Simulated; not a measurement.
A run: CoSi2 in a hypothetical hexagonal AlB2-type cell (the real compound has the cubic fluorite structure) with a change (P = 10 GPa); PBEsol/PAW, no spin-orbit coupling.

Input:

Input:
```yaml
crystal:
  lattice:
    - [4.0579016986, 0, 0]
    - [-2.0289508493, 3.5142459571, 0]
    - [0, 0, 2.4470932967]
  atoms:
    - { symbol: Co, position: [0, 0, 0] }
    - { symbol: Si, position: [0.3333333333, 0.6666666667, 0.5] }
    - { symbol: Si, position: [0.6666666667, 0.3333333333, 0.5] }
basis: { ecutwfc: 420, ecutrho_ratio: 4, xc_grid: 2, fft_grid_basis: typed }
kpoints: { mp_grid: { grid: [13, 13, 19] } }
hamiltonian:
  xc: pbesol
  dispersion: none
  pseudopotentials: { kind: paw }
scf: { occupations: { method: fermi_dirac, width: 0.05 } }
relax: { f_tol: 0.01, max_steps: 60, cell: { stress_tol: 0.02, p_target: 10 } }
output: { forces: true, stress: true }
checkpoint: { write: state.ck, write_every: 1000 }
```

Output (explanatory and most iteration lines left out):

```
Relaxation: its limit of steps is 60 (relax.max_steps)
Pseudopotential: Co, paw, valence charge 17
Pseudopotential: Si, paw, valence charge 4
Crystal: 3 atoms, lattice volume = 34.897 Å³
Basis set: ecut = 420 eV, 669 PW (Γ), exchange–correlation on 60×60×36 points (8 copies of the dense FFT grid, shifted against one another)
Bands: 17, of which v1, the nominal top of the filled ones, is band 13 counted from 1 (12 counted from 0)
Symmetry: 24 space group operations
Space group: P6/mmm (ITA 191), of the structure as read, at distance tolerance 3.3e-5 Å
k-points: 210 of 3211
Functional: x = pbesol(κ = 0.804, μ = 0.12345679012345678), c = pbesol(β = 0.046)
SCF iter   1: F=—  HF=-6335.296761 eV  |F-HF|=—  |Δ(HF+E_count)|=         —  Δρ=4.11e-2  dr2=4.79e-1  ethr=1.77e-3  ⟨swp⟩=5.3  Hψ=18576  notcnv=0
SCF iter   2: F=—  HF=-6335.272021 eV  |F-HF|=—  |Δ(HF+E_count)|=   2.47e-2  Δρ=2.41e-2  dr2=1.91e-1  ethr=1.77e-3  ⟨swp⟩=1.7  Hψ=5455  notcnv=0
SCF 1 converged in 7 iterations: F = -6335.256882 eV  dr2 = 7.97e-9
relax step   1: F+E_penalty+E_count = -6335.25688235 eV  Δ(F+E_penalty+E_count) = +0.000e0 eV  max|allowed force component| = 1.172e-16 eV/Å  Δτ_max = 0.0000 Å  P = +7.490 GPa  Ω = 34.897 Å³  (7 SCF iters, dr2 threshold 1.00e-7 eV, accepted)
[... steps on the carried basis left out ...]
relax step   6: F+E_penalty+E_count = -6335.23329924 eV  Δ(F+E_penalty+E_count) = +2.044e-4 eV  max|allowed force component| = 2.066e-16 eV/Å  Δτ_max = 0.0000 Å  P = +9.990 GPa  Ω = 34.464 Å³  stress off target by 1.04e-2 GPa  SCF on the basis re-selected at this cell (its energy is not comparable with the rows above)  (6 SCF iters)
SCF converged after 6 iterations
Free energy (F): -6335.233299 eV
Internal energy: -6335.209323 eV  (E = F + TS)
E sigma→0 (E₀):  -6335.221311 eV
Entropy (-TS):   -0.023976 eV (-7.992 meV/atom)
Fermi energy:    15.379571 eV
--- Forces (eV/Å), atoms counted from 1 ---
  atom   1  Co     0.00000000    -0.00000000     0.00000000
  atom   2  Si    -0.00000000     0.00000000     0.00000000
  atom   3  Si     0.00000000    -0.00000000     0.00000000
--- Stress (GPa, compression-positive) ---
        9.989616      -0.000000       0.000000
       -0.000000       9.989616       0.000000
        0.000000       0.000000       9.991458
  P = ⅓ Tr σ = 9.9902 GPa (99.902 kbar)
--- Relaxed structure (5 steps of the walk, 5 accepted, 1 SCFs on fresh bases) ---
  cell:  # Å, volume = 34.4638 Å³
    - [4.040106185340488, -7.962512271613341e-34, 6.060532371850581e-19]
    - [-2.020053092670244, 3.4988345904915037, -3.0302661859252934e-19]
    - [3.6547677206165606e-19, -1.9229515784370793e-34, 2.438073241671215]
  atoms:
    - { symbol: Co, position: [-3.759151257647264e-35, 8.829453517270438e-35, -2.3182538441796384e-69] }
    - { symbol: Si, position: [0.33333333333333326, 0.6666666666666665, 0.4999999999999999] }
    - { symbol: Si, position: [0.6666666666666665, 0.33333333333333326, 0.4999999999999999] }
```

Each relaxation kept the symmetry of its starting cell; stability was not tested. Run without spin polarisation: CoSi2.
